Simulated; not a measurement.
```xyz
40
Lattice="3.9665 0.0000 0.0000 0.0000 3.9665 0.0000 0.0000 0.0000 32.0452" Properties=species:S:1:pos:R:3 pbc="T T T"
Pb     0.0000     0.0000     1.7920
O      1.9833     1.9833     2.0060
Ti     1.9833     1.9833     3.8929
O      1.9833     0.0000     4.0180
O      0.0000     1.9833     4.0180
Pb     0.0000     0.0000     5.8664
O      1.9833     1.9833     5.9635
Ti     1.9833     1.9833     7.9223
O      1.9833     0.0000     7.9223
O      0.0000     1.9833     7.9223
Pb     0.0000     0.0000     9.9781
O      1.9833     1.9833     9.8810
Ti     1.9833     1.9833    11.9516
O      1.9833     0.0000    11.8265
O      0.0000     1.9833    11.8265
Pb     0.0000     0.0000    14.0525
O      1.9833     1.9833    13.8385
Ti     1.9833     1.9833    15.9719
O      1.9833     0.0000    15.7979
O      0.0000     1.9833    15.7979
K      0.0000     0.0000    17.8404
O      1.9833     1.9833    17.8751
Ta     1.9833     1.9833    19.8986
O      1.9833     0.0000    19.8965
O      0.0000     1.9833    19.8965
K      0.0000     0.0000    21.9191
O      1.9833     1.9833    21.9217
Ta     1.9833     1.9833    23.9449
O      1.9833     0.0000    23.9449
O      0.0000     1.9833    23.9449
K      0.0000     0.0000    25.9706
O      1.9833     1.9833    25.9680
Ta     1.9833     1.9833    27.9912
O      1.9833     0.0000    27.9932
O      0.0000     1.9833    27.9932
K      0.0000     0.0000    30.0493
O      1.9833     1.9833    30.0146
Ti     1.9833     1.9833    -0.1274
O      1.9833     0.0000     0.0466
O      0.0000     1.9833     0.0466
```

Method: PBE (plane waves to 420 eV, PAW). No spin–orbit coupling; the runs are not spin-polarised; with elements this heavy it can move edges by tenths of an eV. Its k-point mesh 9×9×1, Fermi–Dirac width 0.05 eV.

Task: This cell holds two materials in layers. Name them, and give its gap.

Result: A (001) superlattice of 4 unit cells of PbTiO3 and 4 of KTaO3 (both in the cubic perovskite type), in-plane lattice that of PbTiO3; the last plane of KTaO3 is replaced by that of PbTiO3, so both interfaces are alike; the cell holds Pb4O24Ti5K4Ta3 (PbTiO3 held in this type, which need not be the stable form; untilted and non-polar, as the cell's symmetry holds it, where a distortion can lie lower).
- strain of bulk KTaO3 held on this lattice, in plane and along the normal = -1.44 %, then +0.54 %
- PBE gap of the superlattice by band count = none: it is metallic, since the replaced plane (TiO2 in place of TaO2) leaves the cell one electron short of filled bands; this doesn't show that a superlattice with equal numbers of KO and TaO2 planes is a metal
- band offsets = not given, since the middle of a layer isn't like its bulk (the averaged potential bends, or planes rumple or pair)
